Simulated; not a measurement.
**Pressure series in BeS**

The parent structure is BeS in the zinc blende structure (space group F-43m, No. 216).

```
BeS
1.0
    0.00000     2.41904     2.41904
    2.41904     0.00000     2.41904
    2.41904     2.41904     0.00000
Be S
1 1
Direct
  0.00000   0.00000   0.00000
  0.25000   0.25000   0.25000
```

Cell and atoms are relaxed at each pressure.

Computed with plane-wave PAW DFT at the PBEsol level (unnamed code 420 eV), spin-orbit coupling left out.

```tsv
pressure (GPa)	band gap (eV)
-2	2.96
-1	2.93
0	2.91
0.9	?
2.1	2.86
4.5	2.81
9	2.71
15	2.59
```

Q: Fit E_g = E₀ + αP + βP² to the rows shown and predict the withheld row.

A: Least squares on the printed values gives E₀ = 2.91 eV, α = -23.4 meV/GPa, β = 0.14 meV/GPa² (largest residual 0.00 eV); this predicts 2.89 eV, and the run gives 2.89 eV, in agreement.

Load acts through the strain it causes; cell and atoms are relaxed under it. No phonon test of stability was made. No other phases were tried under pressure.
